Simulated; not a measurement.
Start of a relaxation of (Si,Ti)3N4 alloy cell Ti3N8Si3 (spinel nitride start), prepared with a machine-learned potential:

```
CELL_PARAMETERS angstrom
      0.00000    -4.09451    -4.09451
      0.00000    -4.07903     4.07903
     -8.14513     0.00000     0.00000
ATOMIC_POSITIONS crystal
  Ti 0.24354 0.50000 0.38342
  Si 0.75368 0.00000 0.87134
  Ti 0.75646 0.50000 0.38342
  Si 0.24632 0.00000 0.87134
  Si 0.00000 0.24783 0.12163
  Ti 0.50000 0.74969 0.62445
  Si 0.00000 0.75217 0.12163
  Ti 0.50000 0.25031 0.62445
  Ti 0.50000 0.50000 0.00089
  Si 0.00000 0.00000 0.50019
  Si 0.00000 0.50000 0.76486
  Ti 0.50000 0.00000 0.23104
  N  0.00000 0.23301 0.88490
  N  0.50000 0.73988 0.37639
  N  0.78553 0.50000 0.12937
  N  0.24313 0.00000 0.63554
  N  0.24355 0.50000 0.63615
  N  0.78352 0.00000 0.10272
  N  0.50000 0.21269 0.87402
  N  0.00000 0.76111 0.36158
  N  0.00000 0.76699 0.88490
  N  0.50000 0.26012 0.37639
  N  0.21447 0.50000 0.12937
  N  0.75687 0.00000 0.63554
  N  0.75645 0.50000 0.63615
  N  0.21648 0.00000 0.10272
  N  0.50000 0.78732 0.87402
  N  0.00000 0.23889 0.36158
```

Method: PBE (plane waves to 420 eV, PAW). Spin–orbit coupling is left out; the runs are not spin-polarised. Its k-point mesh 4×4×3, Fermi–Dirac width 0.01 eV.

Held fixed: nothing of the cell; free forces relaxed under 0.03 eV/Å.

**Question.** What does it relax into, and how much energy is released?

**Answer.** The energy falls by 0.264 eV, and the end has space group Pmm2, which the start had and the run cannot lower.

```
CELL_PARAMETERS angstrom
      0.00000    -4.11977    -4.11977
      0.00000    -4.08346     4.08346
     -8.08326     0.00000     0.00000
ATOMIC_POSITIONS crystal
  Ti 0.24610 0.50000 0.37568
  Si 0.75911 0.00000 0.87200
  Ti 0.75390 0.50000 0.37568
  Si 0.24089 0.00000 0.87200
  Si 0.00000 0.24610 0.12033
  Ti 0.50000 0.75051 0.63099
  Si 0.00000 0.75390 0.12033
  Ti 0.50000 0.24949 0.63099
  Ti 0.50000 0.50000 0.00025
  Si 0.00000 0.00000 0.50110
  Si 0.00000 0.50000 0.75951
  Ti 0.50000 0.00000 0.23654
  N  0.00000 0.23475 0.88167
  N  0.50000 0.73820 0.37988
  N  0.78558 0.50000 0.12575
  N  0.24482 0.00000 0.63666
  N  0.24826 0.50000 0.63215
  N  0.78336 0.00000 0.10515
  N  0.50000 0.21351 0.87649
  N  0.00000 0.75600 0.36456
  N  0.00000 0.76525 0.88167
  N  0.50000 0.26180 0.37988
  N  0.21442 0.50000 0.12575
  N  0.75518 0.00000 0.63666
  N  0.75174 0.50000 0.63215
  N  0.21664 0.00000 0.10515
  N  0.50000 0.78649 0.87649
  N  0.00000 0.24400 0.36456
```
